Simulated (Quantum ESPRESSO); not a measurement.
## Worked example: self-consistent single point of FeIr₃ (I4/mmm, 4 atoms in the cell) in Quantum ESPRESSO

Computed with LDA (PZ), PSlibrary ultrasoft (LDA) pseudopotentials (plane waves; Quantum ESPRESSO 7.5).

Input:

```fortran
&control
   calculation = 'scf'
   prefix = 'feir3'
   outdir = './tmp'
   pseudo_dir = './'
   tprnfor = .true.
   tstress = .true.
/
&system
   ibrav = 7
   celldm(1) = 7.1768510090
   celldm(3) = 1.992551528164
   nat = 4
   ntyp = 2
   ecutwfc = 55
   ecutrho = 550
   occupations = 'smearing'
   smearing = 'gauss'
   degauss = 0.0073499
   nspin = 2
   starting_magnetization(1) = 0.500
/
&electrons
   conv_thr = 1.0e-11
   mixing_beta = 0.3
/
ATOMIC_SPECIES
Fe    55.8450  Fe.pz-n-rrkjus_psl.1.0.0.UPF
Ir   192.2170  Ir.pz-n-rrkjus_psl.1.0.0.UPF
ATOMIC_POSITIONS angstrom
Fe    0.0000000000    0.0000000000    0.0000000000
Ir   -1.8989130000    0.0000000000    1.8918410000
Ir    0.0000000000    1.8989130000    1.8918410000
Ir    0.0000000000    0.0000000000    3.7836820000
K_POINTS automatic
6 6 6  0 0 0
```

The program printed (abridged):

```
     file Fe.pz-n-rrkjus_psl.1.0.0.UPF: wavefunction(s)  3D renormalized
     file Ir.pz-n-rrkjus_psl.1.0.0.UPF: wavefunction(s)  5D renormalized
     G-vector sticks info
     --------------------
     sticks:   dense  smooth     PW     G-vecs:    dense   smooth      PW
     Sum        2513    1001    329                80297    20269    3827

     bravais-lattice index     =            7
     lattice parameter (alat)  =       7.1769  a.u.
     unit-cell volume          =     368.2827 (a.u.)^3
     number of atoms/cell      =            4
     number of atomic types    =            2
     number of electrons       =        35.00
     number of Kohn-Sham states=           22
     kinetic-energy cutoff     =      55.0000  Ry
     charge density cutoff     =     550.0000  Ry
     scf convergence threshold =      1.0E-11
     mixing beta               =       0.3000
     number of iterations used =            8  plain     mixing
     Exchange-correlation= LDA
                           (   1   1   0   0   0   0   0)

     crystal axes: (cart. coord. in units of alat)
               a(1) = (   0.500000  -0.500000   0.996276 )
               a(2) = (   0.500000   0.500000   0.996276 )
               a(3) = (  -0.500000  -0.500000   0.996276 )

     reciprocal axes: (cart. coord. in units 2 pi/alat)
               b(1) = (  1.000000 -1.000000  0.000000 )
               b(2) = (  0.000000  1.000000  0.501869 )
               b(3) = ( -1.000000  0.000000  0.501869 )

     ./Fe.pz-n-rrkjus_psl.1.0.0.UPF
     Pseudo is Ultrasoft + core correction, Zval =  8.0
     Using radial grid of 1191 points,  6 beta functions with:
     Q(r) pseudized with 0 coefficients

     ./Ir.pz-n-rrkjus_psl.1.0.0.UPF
     Pseudo is Ultrasoft + core correction, Zval =  9.0
     Using radial grid of 1277 points,  6 beta functions with:
     Q(r) pseudized with 0 coefficients

     atomic species   valence    mass     pseudopotential
     Fe                8.00    55.84500     Fe( 1.00)
     Ir                9.00   192.21700     Ir( 1.00)

     Starting magnetic structure
     atomic species   magnetization
     Fe              0.500
     Ir              0.000

     16 Sym. Ops., with inversion, found

   Cartesian axes

     site n.     atom                  positions (alat units)
         1        Fe     tau(   1) = (   0.0000000   0.0000000   0.0000000  )
         2        Ir     tau(   2) = (  -0.5000000   0.0000000   0.4981379  )
         3        Ir     tau(   3) = (   0.0000000   0.5000000   0.4981379  )
         4        Ir     tau(   4) = (   0.0000000   0.0000000   0.9962758  )

     number of k points=    30  Gaussian smearing, width (Ry)=  0.0073
                       cart. coord. in units 2pi/alat
        k(    1) = (   0.0000000   0.0000000   0.0000000), wk =   0.0046296
        k(    2) = (  -0.1666667   0.0000000   0.0836448), wk =   0.0370370
        k(    3) = (  -0.3333333   0.0000000   0.1672897), wk =   0.0370370
   [... 27 lines left out ...]

     Dense  grid:    80297 G-vectors     FFT dimensions: (  72,  72,  72)

     Smooth grid:    20269 G-vectors     FFT dimensions: (  45,  45,  45)

     Initial potential from superposition of free atoms

     starting charge      34.9992, renormalised to      35.0000

     Self-consistent Calculation

     iteration #  1     ecut=    55.00 Ry     beta= 0.30
     Davidson diagonalization with overlap
     ethr =  1.00E-02,  avg # of iterations =  1.9

     Threshold (ethr) on eigenvalues was too large:
     Diagonalizing with lowered threshold

     Davidson diagonalization with overlap
     ethr =  6.54E-04,  avg # of iterations =  3.7

     total energy              =    -224.23393568 Ry
     estimated scf accuracy    <       0.28862884 Ry

     total magnetization       =     2.95 Bohr mag/cell
     absolute magnetization    =     3.07 Bohr mag/cell

     iteration #  2     ecut=    55.00 Ry     beta= 0.30
     Davidson diagonalization with overlap
     ethr =  8.25E-04,  avg # of iterations =  2.8

     total energy              =    -224.16398272 Ry
     estimated scf accuracy    <       3.69210554 Ry

     total magnetization       =     1.35 Bohr mag/cell
     absolute magnetization    =     1.44 Bohr mag/cell

     iteration #  3     ecut=    55.00 Ry     beta= 0.30
     Davidson diagonalization with overlap
     ethr =  8.25E-04,  avg # of iterations =  2.0

     total energy              =    -224.33440994 Ry
     estimated scf accuracy    <       0.02522960 Ry

     total magnetization       =     2.77 Bohr mag/cell
     absolute magnetization    =     2.85 Bohr mag/cell

   [... 17 blocks of this kind left out ...]

     iteration # 21     ecut=    55.00 Ry     beta= 0.30
     Davidson diagonalization with overlap
     ethr =  1.00E-13,  avg # of iterations =  2.4

     total energy              =    -224.34635036 Ry
     estimated scf accuracy    <          1.0E-11 Ry

     total magnetization       =     2.38 Bohr mag/cell
     absolute magnetization    =     2.55 Bohr mag/cell

     iteration # 22     ecut=    55.00 Ry     beta= 0.30
     Davidson diagonalization with overlap
     ethr =  1.00E-13,  avg # of iterations =  1.0

     Magnetic moment per site  (integrated on atomic sphere of radius R)
     atom   1 (R=0.291)  charge=  6.9211  magn=  2.1878
     atom   2 (R=0.291)  charge=  6.7644  magn=  0.1055
     atom   3 (R=0.291)  charge=  6.7644  magn=  0.1055
     atom   4 (R=0.291)  charge=  6.7448  magn=  0.0125

     End of self-consistent calculation

 ------ SPIN UP ------------

          k = 0.0000 0.0000 0.0000 (  2541 PWs)   bands (ev):

     6.9329  10.2809  10.8349  11.2614  12.4113  12.7442  12.7442  13.1820
    13.1820  14.2388  14.3765  14.3765  15.6355  16.1317  16.1810  16.4268
    17.6794  18.1182  18.4232  18.4232  19.4149  19.4192

          k =-0.1667 0.0000 0.0836 (  2538 PWs)   bands (ev):

     7.4190  10.5886  11.1184  11.4185  12.1573  12.3628  12.5289  13.3872
    13.5471  14.1878  14.4849  14.4900  15.7373  16.0229  16.3000  16.4838
    16.5511  17.3919  17.6830  18.1280  18.8257  20.8638

   [... 28 blocks of this kind left out ...]

 ------ SPIN DOWN ----------

          k = 0.0000 0.0000 0.0000 (  2541 PWs)   bands (ev):

     7.0093  10.4565  11.0033  11.3192  12.7728  12.8145  12.8145  13.2556
    13.2556  14.8123  15.4289  15.4289  16.2173  16.3673  17.1451  17.6017
    18.7819  19.0345  19.2078  19.2078  19.5147  19.5248

          k =-0.1667 0.0000 0.0836 (  2538 PWs)   bands (ev):

     7.4952  10.7502  11.2821  11.5088  12.3086  12.4543  12.7978  13.4858
    13.6016  14.8385  15.2704  15.4059  16.3714  16.5657  16.9743  17.1767
    17.6604  18.3767  18.6992  18.7955  19.0990  21.2907

   [... 28 blocks of this kind left out ...]

     the Fermi energy is    17.4467 ev

!    total energy              =    -224.34635036 Ry
     estimated scf accuracy    <          5.3E-13 Ry
     smearing contrib. (-TS)   =      -0.00175799 Ry
     internal energy E=F+TS    =    -224.34459237 Ry

     The total energy is F=E-TS. E is the sum of the following terms:
     one-electron contribution =      57.19658595 Ry
     hartree contribution      =      14.93911237 Ry
     xc contribution           =    -100.35180616 Ry
     ewald contribution        =    -196.12848454 Ry

     total magnetization       =     2.38 Bohr mag/cell
     absolute magnetization    =     2.55 Bohr mag/cell

     convergence has been achieved in  22 iterations

     Forces acting on atoms (cartesian axes, Ry/au):

     atom    1 type  1   force =     0.00000000    0.00000000   -0.00000000
   [... zero for the other atoms too ...]

     Total force =     0.000000     Total SCF correction =     0.000000

          total   stress  (Ry/bohr**3)                   (kbar)     P=     -117.68
  -0.00080197   0.00000000   0.00000000         -117.97        0.00        0.00
  -0.00000000  -0.00080197   0.00000000           -0.00     -117.97        0.00
  -0.00000000   0.00000000  -0.00079591           -0.00        0.00     -117.08

   JOB DONE.
```

The run converged in 22 iterations.

The starting cell comes from a database of computed structures (which also holds hypothetical and non-ambient phases and stackings), without a prior relaxation at this level. Its lattice was rescaled by up to half a per cent. With one magnetic atom in the cell only a parallel order is possible. With a pressure of about -12 GPa the cell is away from its equilibrium volume at this level.

Cost on one core of a shared machine: roughly 3 min.
